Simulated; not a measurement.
A user runs the unnamed code on Fe (Im-3m, 1 atom in the cell) and asks whether the run is sound. The aim is a self-consistent single point with DFT, LDA (PW92), plane waves, PAW files made with PBE.

Cell that was meant: a = 2.4715 Å, b = 2.4715 Å, c = 2.4715 Å, α = 109.47°, β = 109.47°, γ = 109.47°.

Part of the input:

Unnamed-code input:
```yaml
  ecutwfc: 420.0
kpoints:
  mp_grid:
    grid: [1, 1, 1]
    shift: [0.5, 0.5, 0.5]
hamiltonian:
  xc: lda
```

Output (repeated stretches shortened):

```
WARN dft: RAYON_NUM_THREADS=1 ignored (pool sized by the plan → 1); use --threads N
Pseudopotentials: kind: paw
   [... lines left out ...]
Magnetic group: BNS 229.140 (UNI 1642), of the structure as read, at distance tolerance 2.3e-5 Å
k-points: 1
PAW frozen core: Fe, regenerated for the run's functional, and the local potential with it
Initial density: superposition of atomic densities (chi_scale 0.1, normalization cell)
Starting moments: Σ|m| = 4 μB on 1 of 1 site
Initial wavefunctions: pseudopotential atomic-orbital guess
Eigensolver: davidson
Functional: x = slater, c = lda
SCF iter   1: F=—  HF=-4405.875209 eV  |F-HF|=—  |Δ(HF+E_count)|=         —  Δρ=2.17e-1 (↑1.43e-1 ↓2.17e-1)  dr2=1.16e0  dr2_m=3.13e0  M=2.082 μB ∫|m|=2.153 μB  β_m=0.30  ethr=3.10e-3  ⟨swp⟩=4.0  Hψ=128  notcnv=0
Mixer restart at iter 1: flushing history
all-band conjugate gradients solve this SCF's bands
preconditioner: auto → none
   [... lines left out ...]
Mixer restart at iter 8: flushing history
iteration 8: the input's own smearing fills from here on; a Gaussian of 0.1 eV has filled iterations ahead of it
SCF iter   9: F=-4414.643027 eV  HF=-4414.643027 eV  |F-HF|=4.67e-8  |Δ(HF+E_count)|=   1.20e-8  S|Δr|=    0.00e0  Δρ=1.17e-5 (↑1.15e-5 ↓1.17e-5)  dr2=3.81e-8  dr2_m=7.83e-12  M=2.000 μB ∫|m|=2.080 μB  ethr=6.21e-11  ⟨swp⟩=6.0  Hψ=113  notcnv=0
SCF 1 converged in 9 iterations: F = -4414.643027 eV  dr2 = 3.81e-8
Stability not checked (fill_not_monotonic)
Magnetization: 2.0000 μB (9.0000 up, 7.0000 down)
Absolute magnetization: 2.0789 μB (∫|ρ↑−ρ↓|, with the PAW one-centre terms)
Spin contamination: 0.0039 ħ² per cell (⟨S²⟩ above its minimum at these occupations)
Per-site moments (μB) at R_I (Å): [(2.022188783678153, 1.0195064745118796)]
Free energy (F): -4414.643027 eV
Internal energy: -4414.605691 eV  (E = F + TS)
E sigma→0 (E₀):  -4414.633693 eV
Entropy (-TS):   -0.037336 eV (-37.336 meV/atom)
Fermi energy:    22.823034 eV
   [... lines left out ...]
  atom   1  Fe    -0.00000000     0.00000000     0.00000000
--- Stress (GPa, compression-positive) ---
      -18.311352       0.000000      -0.000000
        0.000000     -18.311352      -0.000000
       -0.000000       0.000000     -18.311352
  P = ⅓ Tr σ = -18.3114 GPa (-183.114 kbar)
  The stress holds the Pulay correction. Without it, at fixed plane waves, as pw.x and ABINIT print it: P = -18.4481 GPa
```

Problem. Is this run sound? If not, what is wrong?

Solution. The run is not sound. The fault is a single k-point for a small metallic cell. One k-point cannot sample the Fermi surface of a small cell. To fix it, use a converged k-point mesh. The run converged in 9 iterations without an error; against the sound input the free energy rises by 5.21 eV/atom, the pressure goes from -21.48 to -18.31 GPa and the size of the net moment goes from 2.18 to 2.00 μB/atom.

The sound input it was made from differs as follows (other fixes are possible):
```diff
-    grid: [1, 1, 1]
+    grid: [16, 16, 16]
```

With that input, the run converged in 10 iterations: free energy E − TS (on the zero of these files) -4419.8576 eV; Fermi level (on the code's own zero) 17.53 eV; pressure -21.48 GPa; size of the cell's spin moment 2.18 μB (DFT, LDA (PW92), plane waves, PAW files made with PBE).

On the sound input: the starting cell comes from a database of computed structures (which also holds hypothetical and non-ambient phases and stackings), without a prior relaxation at this level. Its lattice was rescaled by a random factor within 2.5 % of one. With one magnetic atom in the cell only a parallel order is possible. With a pressure of about -21 GPa the cell is away from its equilibrium volume at this level. The unnamed code's pressure includes its estimate of the finite-basis (Pulay) stress.
